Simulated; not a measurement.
Structure of liquid or glassy (it is in mid-quench) carbon (C100) (periodic cell): The frame is taken from the quench, at a set temperature of 3262 K (mean kinetic temperature of the ramp that ends there 3794 K), run with the CHGNet potential and a short-range wall. The volume is set by the preparation, not predicted. It is a model cell: composition and starting density were chosen by hand, and all elements were melted together. Levels lie close to the Fermi energy in this frame, and no moments were tried. The stretch lasted under a few ps.

```
C
1.0
    9.53601     0.00000     0.00000
    0.00000     9.53601     0.00000
    0.00000     0.00000     9.53601
C
100
Direct
  0.29622   0.37051   0.13947
  0.30812   0.89335   0.22800
  0.79995   0.94539   0.43888
  0.86034   0.93136   0.70221
  0.67946   0.70785   0.39802
  0.42596   0.90279   0.83728
  0.41356   0.94318   0.11306
  0.77221   0.33094   0.09856
  0.55639   0.06125   0.13719
  0.97199   0.97444   0.24824
  0.03075   0.39440   0.44184
  0.15582   0.79116   0.05477
  0.61428   0.15420   0.03469
  0.44919   0.30069   0.72969
  0.97518   0.83023   0.27299
  0.19899   0.25713   0.15588
  0.09908   0.53881   0.20460
  0.98777   0.89048   0.74549
  0.75583   0.60465   0.11600
  0.82297   0.98681   0.29054
  0.84378   0.65966   0.67441
  0.39144   0.68559   0.12626
  0.80006   0.23941   0.44651
  0.18843   0.66939   0.30187
  0.63745   0.85304   0.10987
  0.88888   0.50919   0.69137
  0.39520   0.06288   0.44936
  0.25938   0.05259   0.42506
  0.53325   0.31599   0.22306
  0.66867   0.06741   0.80540
  0.52524   0.52914   0.57145
  0.49488   0.81852   0.07472
  0.73334   0.73956   0.15029
  0.67940   0.31736   0.44035
  0.28207   0.92691   0.87314
  0.17987   0.00345   0.81604
  0.61385   0.96812   0.73251
  0.03962   0.03251   0.77362
  0.10084   0.06106   0.22858
  0.24516   0.19274   0.60626
  0.80125   0.36719   0.76528
  0.05339   0.65506   0.83052
  0.99779   0.14071   0.69233
  0.19808   0.49502   0.13229
  0.44245   0.62824   0.80448
  0.51790   0.82471   0.92152
  0.02713   0.25483   0.80636
  0.10767   0.69571   0.95645
  0.17929   0.14016   0.48999
  0.34881   0.54983   0.59055
  0.32880   0.56280   0.04582
  0.59127   0.38120   0.57447
  0.27904   0.64850   0.41973
  0.98642   0.76177   0.71681
  0.20618   0.56856   0.50446
  0.51900   0.99447   0.37639
  0.80852   0.48424   0.13943
  0.62176   0.17142   0.90295
  0.81947   0.64488   0.49974
  0.57058   0.29809   0.80655
  0.06636   0.71298   0.39151
  0.10939   0.20647   0.92212
  0.06795   0.51717   0.53082
  0.44880   0.92064   0.69710
  0.08749   0.19153   0.13827
  0.69756   0.98984   0.17147
  0.96125   0.28663   0.48563
  0.27397   0.90844   0.02945
  0.66661   0.61442   0.49954
  0.11216   0.50652   0.82778
  0.60261   0.05259   0.27327
  0.04670   0.16824   0.54492
  0.01741   0.46210   0.69703
  0.60860   0.25773   0.34231
  0.21789   0.98536   0.27982
  0.37190   0.22597   0.64565
  0.72447   0.84855   0.64377
  0.98814   0.61611   0.45801
  0.39927   0.80552   0.59610
  0.27471   0.75285   0.19422
  0.88529   0.27846   0.00026
  0.95070   0.56206   0.16657
  0.42473   0.09051   0.61493
  0.59624   0.72663   0.82487
  0.37374   0.75065   0.47134
  0.88510   0.29158   0.83962
  0.67497   0.87651   0.48487
  0.65247   0.39996   0.73145
  0.24253   0.46319   0.82739
  0.30523   0.40345   0.69549
  0.64095   0.29600   0.12255
  0.35286   0.54271   0.89491
  0.85363   0.08357   0.65997
  0.39634   0.65588   0.67493
  0.78659   0.09397   0.49517
  0.02737   0.23698   0.02999
  0.50401   0.78213   0.38542
  0.88919   0.72238   0.22824
  0.40439   0.35706   0.20379
  0.71487   0.72931   0.75733
```

Computed with PBE-D3(BJ), scalar-relativistic without spin-orbit coupling (plane waves to 420 eV, PAW). Sampling: one k-point at (1/4, 1/4, 1/4); Fermi-Dirac width 0.1 eV; no spin polarisation. One k-point is coarse where levels lie close to the Fermi energy, as here: forces can move by some tenths of an eV/Å on a denser mesh.

Task: What static pressure (without the ions' kinetic part) does the frame have on this sampling and cutoff?

Result: 8.57 GPa

Task: Give the DFT forces beside those of the CHGNet potential, and the mean absolute difference of the components.

Result: 
```json
[
 {"atom": "C1", "Fx": "-11.01", "Fy": "-1.63", "Fz": "-1.12", "Fx CHGNet": "-9.79", "Fy CHGNet": "-1.48", "Fz CHGNet": "-1.67"},
 {"atom": "C2", "Fx": "3.92", "Fy": "-0.09", "Fz": "-1.17", "Fx CHGNet": "3.07", "Fy CHGNet": "1.67", "Fz CHGNet": "-1.73"},
 {"atom": "C3", "Fx": "-1.83", "Fy": "5.17", "Fz": "-3.20", "Fx CHGNet": "-3.01", "Fy CHGNet": "4.47", "Fz CHGNet": "-2.17"},
 {"atom": "C4", "Fx": "-5.96", "Fy": "3.94", "Fz": "-5.15", "Fx CHGNet": "-5.79", "Fy CHGNet": "2.56", "Fz CHGNet": "-4.43"},
 {"atom": "C5", "Fx": "-2.59", "Fy": "4.30", "Fz": "1.10", "Fx CHGNet": "-2.42", "Fy CHGNet": "3.85", "Fz CHGNet": "1.11"},
 {"atom": "C6", "Fx": "-4.08", "Fy": "-0.62", "Fz": "2.66", "Fx CHGNet": "-2.31", "Fy CHGNet": "-0.04", "Fz CHGNet": "2.14"},
 {"atom": "C7", "Fx": "-1.76", "Fy": "-0.93", "Fz": "0.64", "Fx CHGNet": "-3.33", "Fy CHGNet": "-1.19", "Fz CHGNet": "1.28"},
 {"atom": "C8", "Fx": "3.91", "Fy": "4.29", "Fz": "-0.71", "Fx CHGNet": "4.14", "Fy CHGNet": "3.62", "Fz CHGNet": "-0.78"},
 {"atom": "C9", "Fx": "-4.16", "Fy": "1.46", "Fz": "-3.57", "Fx CHGNet": "-3.43", "Fy CHGNet": "-0.15", "Fz CHGNet": "-2.68"},
 {"atom": "C10", "Fx": "1.11", "Fy": "2.03", "Fz": "0.32", "Fx CHGNet": "-0.59", "Fy CHGNet": "0.45", "Fz CHGNet": "0.61"},
 {"atom": "C11", "Fx": "1.36", "Fy": "2.17", "Fz": "0.03", "Fx CHGNet": "-0.02", "Fy CHGNet": "1.65", "Fz CHGNet": "0.62"},
 {"atom": "C12", "Fx": "3.48", "Fy": "1.31", "Fz": "-1.02", "Fx CHGNet": "2.78", "Fy CHGNet": "-0.43", "Fz CHGNet": "-0.53"},
 {"atom": "C13", "Fx": "-2.34", "Fy": "2.68", "Fz": "8.23", "Fx CHGNet": "-1.56", "Fy CHGNet": "3.40", "Fz CHGNet": "5.97"},
 {"atom": "C14", "Fx": "-3.46", "Fy": "4.01", "Fz": "0.56", "Fx CHGNet": "-2.18", "Fy CHGNet": "3.67", "Fz CHGNet": "2.27"},
 {"atom": "C15", "Fx": "0.97", "Fy": "-3.61", "Fz": "1.36", "Fx CHGNet": "2.33", "Fy CHGNet": "-5.20", "Fz CHGNet": "2.15"},
 {"atom": "C16", "Fx": "5.95", "Fy": "3.90", "Fz": "-0.34", "Fx CHGNet": "6.02", "Fy CHGNet": "3.44", "Fz CHGNet": "0.84"},
 {"atom": "C17", "Fx": "-6.25", "Fy": "3.34", "Fz": "3.51", "Fx CHGNet": "-3.31", "Fy CHGNet": "3.94", "Fz CHGNet": "3.53"},
 {"atom": "C18", "Fx": "-2.45", "Fy": "6.55", "Fz": "0.22", "Fx CHGNet": "-0.88", "Fy CHGNet": "5.25", "Fz CHGNet": "0.57"},
 {"atom": "C19", "Fx": "-4.90", "Fy": "2.81", "Fz": "-1.62", "Fx CHGNet": "-4.76", "Fy CHGNet": "2.09", "Fz CHGNet": "-1.32"},
 {"atom": "C20", "Fx": "0.78", "Fy": "-0.76", "Fz": "-2.69", "Fx CHGNet": "0.99", "Fy CHGNet": "0.09", "Fz CHGNet": "-2.28"},
 {"atom": "C21", "Fx": "0.33", "Fy": "-0.65", "Fz": "0.49", "Fx CHGNet": "1.14", "Fy CHGNet": "-0.26", "Fz CHGNet": "-0.11"},
 {"atom": "C22", "Fx": "0.00", "Fy": "-1.72", "Fz": "-1.39", "Fx CHGNet": "-0.25", "Fy CHGNet": "-0.86", "Fz CHGNet": "-1.15"},
 {"atom": "C23", "Fx": "5.02", "Fy": "-2.25", "Fz": "2.44", "Fx CHGNet": "3.83", "Fy CHGNet": "-1.92", "Fz CHGNet": "2.11"},
 {"atom": "C24", "Fx": "-1.19", "Fy": "1.53", "Fz": "-2.03", "Fx CHGNet": "-1.70", "Fy CHGNet": "-0.12", "Fz CHGNet": "-1.88"},
 {"atom": "C25", "Fx": "6.88", "Fy": "-2.82", "Fz": "3.94", "Fx CHGNet": "5.77", "Fy CHGNet": "-3.42", "Fz CHGNet": "2.76"},
 {"atom": "C26", "Fx": "-5.47", "Fy": "-2.31", "Fz": "2.77", "Fx CHGNet": "-3.97", "Fy CHGNet": "-3.23", "Fz CHGNet": "3.60"},
 {"atom": "C27", "Fx": "7.86", "Fy": "-2.38", "Fz": "3.27", "Fx CHGNet": "6.89", "Fy CHGNet": "-1.58", "Fz CHGNet": "3.40"},
 {"atom": "C28", "Fx": "0.11", "Fy": "-4.23", "Fz": "-9.15", "Fx CHGNet": "-0.76", "Fy CHGNet": "-4.71", "Fz CHGNet": "-7.41"},
 {"atom": "C29", "Fx": "0.38", "Fy": "0.87", "Fz": "2.45", "Fx CHGNet": "1.22", "Fy CHGNet": "0.80", "Fz CHGNet": "1.86"},
 {"atom": "C30", "Fx": "-0.40", "Fy": "1.94", "Fz": "0.86", "Fx CHGNet": "-0.34", "Fy CHGNet": "0.26", "Fz CHGNet": "-0.80"},
 {"atom": "C31", "Fx": "1.85", "Fy": "-1.43", "Fz": "-3.62", "Fx CHGNet": "2.74", "Fy CHGNet": "-2.90", "Fz CHGNet": "-3.44"},
 {"atom": "C32", "Fx": "-0.84", "Fy": "-2.61", "Fz": "-0.95", "Fx CHGNet": "-1.10", "Fy CHGNet": "-1.66", "Fz CHGNet": "-0.18"},
 {"atom": "C33", "Fx": "1.16", "Fy": "-0.50", "Fz": "-1.02", "Fx CHGNet": "2.86", "Fy CHGNet": "-1.24", "Fz CHGNet": "0.24"},
 {"atom": "C34", "Fx": "-1.25", "Fy": "2.19", "Fz": "4.87", "Fx CHGNet": "-0.42", "Fy CHGNet": "1.90", "Fz CHGNet": "3.75"},
 {"atom": "C35", "Fx": "1.05", "Fy": "1.70", "Fz": "2.69", "Fx CHGNet": "-0.38", "Fy CHGNet": "1.01", "Fz CHGNet": "2.28"},
 {"atom": "C36", "Fx": "-1.99", "Fy": "2.77", "Fz": "-0.11", "Fx CHGNet": "-1.04", "Fy CHGNet": "1.53", "Fz CHGNet": "-0.47"},
 {"atom": "C37", "Fx": "0.33", "Fy": "-3.12", "Fz": "-4.75", "Fx CHGNet": "0.39", "Fy CHGNet": "-3.06", "Fz CHGNet": "-4.26"},
 {"atom": "C38", "Fx": "8.93", "Fy": "-8.21", "Fz": "2.76", "Fx CHGNet": "6.80", "Fy CHGNet": "-6.45", "Fz CHGNet": "2.77"},
 {"atom": "C39", "Fx": "-6.36", "Fy": "-2.46", "Fz": "-1.43", "Fx CHGNet": "-3.36", "Fy CHGNet": "-1.80", "Fz CHGNet": "-0.56"},
 {"atom": "C40", "Fx": "-2.81", "Fy": "1.30", "Fz": "-0.12", "Fx CHGNet": "-1.72", "Fy CHGNet": "0.69", "Fz CHGNet": "-0.16"},
 {"atom": "C41", "Fx": "-3.99", "Fy": "8.83", "Fz": "-5.56", "Fx CHGNet": "-2.57", "Fy CHGNet": "7.49", "Fz CHGNet": "-4.53"},
 {"atom": "C42", "Fx": "2.88", "Fy": "0.90", "Fz": "2.65", "Fx CHGNet": "2.49", "Fy CHGNet": "1.58", "Fz CHGNet": "1.87"},
 {"atom": "C43", "Fx": "-1.69", "Fy": "3.25", "Fz": "-1.67", "Fx CHGNet": "-0.98", "Fy CHGNet": "2.54", "Fz CHGNet": "-1.83"},
 {"atom": "C44", "Fx": "9.74", "Fy": "-3.31", "Fz": "-6.71", "Fx CHGNet": "8.39", "Fy CHGNet": "-2.78", "Fz CHGNet": "-6.47"},
 {"atom": "C45", "Fx": "2.07", "Fy": "-1.12", "Fz": "4.84", "Fx CHGNet": "3.26", "Fy CHGNet": "0.65", "Fz CHGNet": "2.41"},
 {"atom": "C46", "Fx": "-0.60", "Fy": "-0.28", "Fz": "-3.18", "Fx CHGNet": "0.85", "Fy CHGNet": "-0.36", "Fz CHGNet": "-2.60"},
 {"atom": "C47", "Fx": "-1.98", "Fy": "-0.28", "Fz": "-3.50", "Fx CHGNet": "-0.39", "Fy CHGNet": "-0.77", "Fz CHGNet": "-2.35"},
 {"atom": "C48", "Fx": "-0.02", "Fy": "3.79", "Fz": "0.95", "Fx CHGNet": "-0.09", "Fy CHGNet": "3.65", "Fz CHGNet": "1.08"},
 {"atom": "C49", "Fx": "-2.28", "Fy": "2.68", "Fz": "5.14", "Fx CHGNet": "-3.07", "Fy CHGNet": "3.23", "Fz CHGNet": "4.43"},
 {"atom": "C50", "Fx": "-2.16", "Fy": "-7.41", "Fz": "1.07", "Fx CHGNet": "-1.98", "Fy CHGNet": "-7.76", "Fz CHGNet": "2.05"},
 {"atom": "C51", "Fx": "1.18", "Fy": "3.96", "Fz": "0.13", "Fx CHGNet": "0.05", "Fy CHGNet": "3.38", "Fz CHGNet": "0.69"},
 {"atom": "C52", "Fx": "0.76", "Fy": "3.87", "Fz": "1.65", "Fx CHGNet": "0.73", "Fy CHGNet": "4.35", "Fz CHGNet": "1.75"},
 {"atom": "C53", "Fx": "-1.37", "Fy": "0.37", "Fz": "-1.19", "Fx CHGNet": "-0.75", "Fy CHGNet": "0.84", "Fz CHGNet": "-2.61"},
 {"atom": "C54", "Fx": "1.08", "Fy": "-13.18", "Fz": "2.34", "Fx CHGNet": "-0.55", "Fy CHGNet": "-12.28", "Fz CHGNet": "1.81"},
 {"atom": "C55", "Fx": "5.96", "Fy": "-2.77", "Fz": "5.73", "Fx CHGNet": "6.58", "Fy CHGNet": "-2.52", "Fz CHGNet": "5.26"},
 {"atom": "C56", "Fx": "-2.05", "Fy": "-2.76", "Fz": "2.84", "Fx CHGNet": "-1.52", "Fy CHGNet": "-2.99", "Fz CHGNet": "2.16"},
 {"atom": "C57", "Fx": "4.41", "Fy": "-3.32", "Fz": "0.03", "Fx CHGNet": "4.02", "Fy CHGNet": "-2.87", "Fz CHGNet": "0.05"},
 {"atom": "C58", "Fx": "0.22", "Fy": "0.54", "Fz": "-9.20", "Fx CHGNet": "-0.01", "Fy CHGNet": "0.91", "Fz CHGNet": "-6.46"},
 {"atom": "C59", "Fx": "1.24", "Fy": "-1.16", "Fz": "3.09", "Fx CHGNet": "2.09", "Fy CHGNet": "1.09", "Fz CHGNet": "2.96"},
 {"atom": "C60", "Fx": "1.37", "Fy": "0.80", "Fz": "1.51", "Fx CHGNet": "-0.48", "Fy CHGNet": "0.34", "Fz CHGNet": "0.04"},
 {"atom": "C61", "Fx": "-1.30", "Fy": "4.18", "Fz": "-5.40", "Fx CHGNet": "-2.38", "Fy CHGNet": "5.33", "Fz CHGNet": "-4.84"},
 {"atom": "C62", "Fx": "1.61", "Fy": "0.73", "Fz": "-5.49", "Fx CHGNet": "-0.26", "Fy CHGNet": "1.25", "Fz CHGNet": "-4.79"},
 {"atom": "C63", "Fx": "2.23", "Fy": "-3.11", "Fz": "0.73", "Fx CHGNet": "1.49", "Fy CHGNet": "-3.08", "Fz CHGNet": "2.02"},
 {"atom": "C64", "Fx": "2.89", "Fy": "3.24", "Fz": "-5.62", "Fx CHGNet": "2.83", "Fy CHGNet": "4.43", "Fz CHGNet": "-5.36"},
 {"atom": "C65", "Fx": "2.58", "Fy": "-6.96", "Fz": "11.65", "Fx CHGNet": "1.73", "Fy CHGNet": "-5.96", "Fz CHGNet": "8.81"},
 {"atom": "C66", "Fx": "1.42", "Fy": "-4.76", "Fz": "1.56", "Fx CHGNet": "0.52", "Fy CHGNet": "-3.17", "Fz CHGNet": "2.20"},
 {"atom": "C67", "Fx": "-3.80", "Fy": "-3.96", "Fz": "-1.44", "Fx CHGNet": "-2.29", "Fy CHGNet": "-2.56", "Fz CHGNet": "-0.81"},
 {"atom": "C68", "Fx": "-3.21", "Fy": "-0.60", "Fz": "-3.30", "Fx CHGNet": "-0.64", "Fy CHGNet": "0.38", "Fz CHGNet": "-2.20"},
 {"atom": "C69", "Fx": "-1.81", "Fy": "-3.94", "Fz": "0.32", "Fx CHGNet": "-1.90", "Fy CHGNet": "-3.35", "Fz CHGNet": "0.07"},
 {"atom": "C70", "Fx": "-5.18", "Fy": "2.66", "Fz": "-5.20", "Fx CHGNet": "-6.00", "Fy CHGNet": "1.56", "Fz CHGNet": "-5.64"},
 {"atom": "C71", "Fx": "-2.45", "Fy": "2.53", "Fz": "2.38", "Fx CHGNet": "-2.02", "Fy CHGNet": "2.37", "Fz CHGNet": "2.90"},
 {"atom": "C72", "Fx": "-2.66", "Fy": "2.12", "Fz": "-0.67", "Fx CHGNet": "-1.67", "Fy CHGNet": "1.42", "Fz CHGNet": "-1.17"},
 {"atom": "C73", "Fx": "5.77", "Fy": "0.15", "Fz": "-0.36", "Fx CHGNet": "4.93", "Fy CHGNet": "1.63", "Fz CHGNet": "-0.63"},
 {"atom": "C74", "Fx": "-3.56", "Fy": "-0.92", "Fz": "-4.18", "Fx CHGNet": "-2.98", "Fy CHGNet": "-0.97", "Fz CHGNet": "-3.34"},
 {"atom": "C75", "Fx": "-1.19", "Fy": "5.16", "Fz": "5.48", "Fx CHGNet": "-1.05", "Fy CHGNet": "4.25", "Fz CHGNet": "3.35"},
 {"atom": "C76", "Fx": "3.39", "Fy": "-5.02", "Fz": "0.87", "Fx CHGNet": "0.58", "Fy CHGNet": "-2.97", "Fz CHGNet": "-0.24"},
 {"atom": "C77", "Fx": "-0.65", "Fy": "6.12", "Fz": "4.81", "Fx CHGNet": "-1.71", "Fy CHGNet": "5.91", "Fz CHGNet": "6.17"},
 {"atom": "C78", "Fx": "-5.91", "Fy": "2.50", "Fz": "0.72", "Fx CHGNet": "-6.22", "Fy CHGNet": "1.57", "Fz CHGNet": "-0.73"},
 {"atom": "C79", "Fx": "0.50", "Fy": "-2.47", "Fz": "8.01", "Fx CHGNet": "0.29", "Fy CHGNet": "-2.76", "Fz CHGNet": "6.01"},
 {"atom": "C80", "Fx": "-2.95", "Fy": "-1.47", "Fz": "0.17", "Fx CHGNet": "-2.77", "Fy CHGNet": "-1.28", "Fz CHGNet": "-0.51"},
 {"atom": "C81", "Fx": "-1.67", "Fy": "0.13", "Fz": "-1.51", "Fx CHGNet": "-1.42", "Fy CHGNet": "0.49", "Fz CHGNet": "-0.17"},
 {"atom": "C82", "Fx": "-0.04", "Fy": "2.21", "Fz": "3.73", "Fx CHGNet": "-0.99", "Fy CHGNet": "3.01", "Fz CHGNet": "2.81"},
 {"atom": "C83", "Fx": "0.17", "Fy": "-5.34", "Fz": "-4.36", "Fx CHGNet": "0.02", "Fy CHGNet": "-4.14", "Fz CHGNet": "-3.41"},
 {"atom": "C84", "Fx": "-4.50", "Fy": "-2.24", "Fz": "4.17", "Fx CHGNet": "-4.47", "Fy CHGNet": "-3.32", "Fz CHGNet": "3.52"},
 {"atom": "C85", "Fx": "4.14", "Fy": "2.38", "Fz": "-7.20", "Fx CHGNet": "3.48", "Fy CHGNet": "3.12", "Fz CHGNet": "-4.84"},
 {"atom": "C86", "Fx": "2.19", "Fy": "-0.98", "Fz": "7.63", "Fx CHGNet": "1.36", "Fy CHGNet": "-1.20", "Fz CHGNet": "5.35"},
 {"atom": "C87", "Fx": "1.68", "Fy": "-2.88", "Fz": "1.00", "Fx CHGNet": "2.46", "Fy CHGNet": "-2.91", "Fz CHGNet": "0.93"},
 {"atom": "C88", "Fx": "3.17", "Fy": "-5.45", "Fz": "1.04", "Fx CHGNet": "1.88", "Fy CHGNet": "-4.65", "Fz CHGNet": "-0.89"},
 {"atom": "C89", "Fx": "3.76", "Fy": "-0.22", "Fz": "-1.88", "Fx CHGNet": "3.53", "Fy CHGNet": "-0.74", "Fz CHGNet": "-1.21"},
 {"atom": "C90", "Fx": "2.03", "Fy": "3.09", "Fz": "1.73", "Fx CHGNet": "3.51", "Fy CHGNet": "2.05", "Fz CHGNet": "0.93"},
 {"atom": "C91", "Fx": "-0.84", "Fy": "-3.61", "Fz": "-3.29", "Fx CHGNet": "-0.99", "Fy CHGNet": "-3.71", "Fz CHGNet": "-3.88"},
 {"atom": "C92", "Fx": "0.43", "Fy": "0.77", "Fz": "2.43", "Fx CHGNet": "0.19", "Fy CHGNet": "0.60", "Fz CHGNet": "2.04"},
 {"atom": "C93", "Fx": "-2.73", "Fy": "-2.11", "Fz": "-1.56", "Fx CHGNet": "-2.57", "Fy CHGNet": "-2.45", "Fz CHGNet": "-1.72"},
 {"atom": "C94", "Fx": "0.57", "Fy": "5.44", "Fz": "-0.27", "Fx CHGNet": "-0.07", "Fy CHGNet": "4.51", "Fz CHGNet": "-0.34"},
 {"atom": "C95", "Fx": "3.49", "Fy": "-0.56", "Fz": "4.27", "Fx CHGNet": "2.61", "Fy CHGNet": "-0.16", "Fz CHGNet": "3.17"},
 {"atom": "C96", "Fx": "-7.50", "Fy": "1.96", "Fz": "-4.70", "Fx CHGNet": "-6.24", "Fy CHGNet": "1.74", "Fz CHGNet": "-2.70"},
 {"atom": "C97", "Fx": "-1.12", "Fy": "2.31", "Fz": "-1.72", "Fx CHGNet": "1.00", "Fy CHGNet": "1.87", "Fz CHGNet": "-0.13"},
 {"atom": "C98", "Fx": "-0.37", "Fy": "-1.15", "Fz": "-2.89", "Fx CHGNet": "-0.97", "Fy CHGNet": "-0.90", "Fz CHGNet": "-4.21"},
 {"atom": "C99", "Fx": "9.13", "Fy": "-0.71", "Fz": "3.51", "Fx CHGNet": "6.45", "Fy CHGNet": "-0.64", "Fz CHGNet": "3.40"},
 {"atom": "C100", "Fx": "3.24", "Fy": "-0.55", "Fz": "-6.15", "Fx CHGNet": "2.13", "Fy CHGNet": "1.02", "Fz CHGNet": "-5.51"}
]
```
(forces in eV/Å)
Mean absolute difference 0.831 eV/Å against an r.m.s. DFT component of 3.61 eV/Å.
